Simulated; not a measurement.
wurtzite GaN, (0001) cell, on its own PBE lattice.

```
CELL_PARAMETERS angstrom
      3.21814     0.00000     0.00000
     -1.60907     2.78699     0.00000
      0.00000     0.00000     5.24370
ATOMIC_POSITIONS crystal
  Ga 0.33333 0.66667 0.99969
  N  0.33333 0.66667 0.37631
  Ga 0.66667 0.33333 0.49969
  N  0.66667 0.33333 0.87631
```

Levels used, each named beside its values: PBE (plane waves to 420 eV, PAW); r2SCAN (plane waves to 500 eV, PAW); PBE with spin-orbit coupling (plane waves to 420 eV, PAW); HSE06 (plane waves to 420 eV, PAW); HSE06 with spin-orbit coupling (plane waves to 420 eV, PAW). Geometries and values that name no level are of the first. Values not marked SOC have no spin–orbit coupling; PBE gaps are too small against experiment. Its k-point mesh 12×12×6, Fermi–Dirac width 0.01 eV. HSE06 ran on meshes of its own (9×9×4, 6×6×3); its edges and gaps are taken over the mesh and over extra points off it, mostly where PBE has its edges.

All levels ran on one geometry.

| level | mesh | gap (eV) | valence edge over the mean potential (eV) | conduction edge (eV) |
|---|---|---|---|---|
| PBE | 12×12×6 | 1.71 | 4.13 | 5.84 |
| r2SCAN | 12×12×6 | 2.11 | 3.85 | 5.97 |
| HSE06 | 9×9×4 | 2.94 | 3.31 | 6.25 |
| PBE+SOC | 12×12×6 | 1.71 | 4.13 | 5.84 |
| HSE06+SOC | 6×6×3 | 2.93 | 3.32 | 6.25 |
